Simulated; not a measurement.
# Ag: response to strain

The parent structure is Ag in the fcc (Cu type) structure (space group Fm-3m, No. 225; a = 4.104 Å; relaxed with 0.1 eV smearing).

Strains are applied to the cell and any free atomic positions relax.

The values are results of an electronic-structure code, r2SCAN, PAW, cutoff 500 eV, no SOC, not measurements.

Candidates:
(a) isotropic strain +2.50 %
(b) isotropic strain +2.00 %
(c) isotropic strain +3.00 %
(d) isotropic strain +1.50 %

Notes on the quantities. energy relative to the base: free energy F.

Question: Order them by energy relative to the base, highest first.

Answer: (c) isotropic strain +3.00 % (+39 meV/atom), (a) isotropic strain +2.50 % (+28 meV/atom), (b) isotropic strain +2.00 % (+18 meV/atom), (d) isotropic strain +1.50 % (+10 meV/atom)

No phonon test of stability was made.
